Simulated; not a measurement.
Start from Pt in the fcc (Cu type) structure (space group Fm-3m, No. 225; relaxed with 0.1 eV smearing).

```yaml
crystal:
  lattice:
    - [0.00000, 1.98603, 1.98603]
    - [1.98603, 0.00000, 1.98603]
    - [1.98603, 1.98603, 0.00000]
  atoms:
    - { symbol: Pt, position: [0.00000, 0.00000, 0.00000] }
```

Cartesian axes are those of the cell as printed.

Computed with Kohn–Sham DFT with the PBE functional, run with PAW and 420 eV plane waves, no spin-orbit coupling.

Base values:

```
Property                        Result
-----------------------------  -------
Shortest interatomic distance  2.809 Å
```

Perturbation: compressive biaxial strain of 1.50 % in the plane normal to [001], as in epitaxy on a mismatched substrate; the out-of-plane cell vector and the atoms relax.

Question: Predict the new shortest interatomic distance.

Answer: The shortest interatomic distance decreases by 0.042 Å to 2.767 Å.

Question: What happens to the in-plane stress?

Answer: The mean in-plane stress (compression positive) comes out as +3.8 GPa.

Question: Predict the new ratio −ε⊥/ε∥.

Answer: The ratio −ε⊥/ε∥ is 1.40.

Whether these cells are dynamically stable was not tested. All final runs are without spin polarisation.
